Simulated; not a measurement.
## Several settings converged on BiTeBr (P3m1, 3 atoms in the cell)

```xyz
3
Lattice="4.2967 0.0000 0.0000 -2.1484 3.7211 0.0000 0.0000 0.0000 6.7873" Properties=species:S:1:pos:R:3 pbc="T T T"
Bi     0.0000     0.0000     0.0417
Te     0.0000     2.4807     1.7710
Br     2.1484     1.2403     4.9746
```

Base method: LDA (PW92), default PAW files made with PBE (plane waves).

Base settings: basis.ecutwfc = 30.9 Ry; kpoints.mp_grid.grid = 7 7 4; hamiltonian.xc = lda; hamiltonian.pseudopotentials = {kind: paw} (the program's default PAW files); scf.occupations.method = fermi_dirac; scf.occupations.width = 0.0007 Ry.

The count of work is k-points × plane waves × bands × iterations; it is no time. Core times come from one kind of shared machine, to one figure; runs under 30 s give none.

**The force threshold of a relaxation**

On BiTeBr (P3m1, 3 atoms in the cell): one atom moved by 0.15 angstrom.

In this ladder: relax = atoms.

The mesh stays at the base's, so the ladder's end is converged at best in this setting alone.

Only quantities that move along the ladder and can be compared are tabulated.

```csv
relax.f_tol,free energy less the last step's (meV/atom),largest force left (eV/Å),relaxation steps
0.2 eV/Å,0.61,0.1351,4
0.05 eV/Å,0.02,0.0215,4
0.02 eV/Å,0.00,0.0004,5
0.005 eV/Å,0.00,0.0004,5
0.001 eV/Å,0.00,0.0004,6
```

Coarsest relax.f_tol that holds the free energy within 0.1 meV/atom of the last step, with all finer ones: 0.05 eV/Å; the step before is off by 0.61 meV/atom.

Coarsest relax.f_tol that holds the largest force left within 0.005 eV/Å of the last step, with all finer ones: 0.02 eV/Å; the step before is off by 0.021 eV/Å.

**The size of the supercell around a displaced atom**

On BiTeBr (P3m1, 6 atoms in the cell), and larger cells.

Steps: 2 x 1 x 1 supercell, one Br atom moved by 0.02 angstrom along z; 2 x 2 x 1 supercell, one Br atom moved by 0.02 angstrom along z; and so on, with the mesh thinned in proportion.

Only quantities that move along the ladder and can be compared are tabulated.

| atoms | largest change of a force by the displacement (eV/Å) | count of work / last | core time / last (rough) |
|---|---|---|---|
| 6 | 0.0541 | 0.35 | 0.5 |
| 12 | 0.0530 | 0.32 | 0.4 |
| 24 | 0.0537 | 1.0 | 1 |

Smallest size that holds the largest change of a force by the displacement within 0.0005 eV/Å: not settled: the last two steps still differ by 0.0007 eV/Å, over half the tolerance, so the ladder does not show it.

On the base run: the starting cell comes from a database of computed structures (which also holds hypothetical and non-ambient phases and stackings), without a prior relaxation at this level. Its lattice was rescaled by up to half a per cent.

Keys are those of the program.
